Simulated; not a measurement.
## Sr3SbN (Pm-3m, No. 221, 5 atoms in the cell; start mp-7752)

Computed with dielectric-dependent PBEsol hybrid (plane waves, PAW).

Run with plane-wave cutoff 460 eV, 4×4×4 k mesh, Fermi–Dirac smearing 0.01 eV, exact-exchange fraction 0.088 as found, scalar-relativistic PAW data made under PBE.

Cell (relaxed with PBEsol):

```
CELL_PARAMETERS angstrom
      5.13155     0.00000     0.00000
      0.00000     5.13155     0.00000
      0.00000     0.00000     5.13155
ATOMIC_POSITIONS crystal
  Sr 0.00000 0.50000 0.50000
  Sr 0.50000 0.00000 0.50000
  Sr 0.50000 0.50000 0.00000
  Sb 0.00000 0.00000 0.00000
  N  0.50000 0.50000 0.50000
```

```yaml
band_gap: 0.64 eV (on the SCF k mesh)
```

Spin–orbit coupling is not included.

The computed numbers hold no vibrational or temperature effects.

A start named mp-… is a Materials Project structure, which need not be a measured phase.
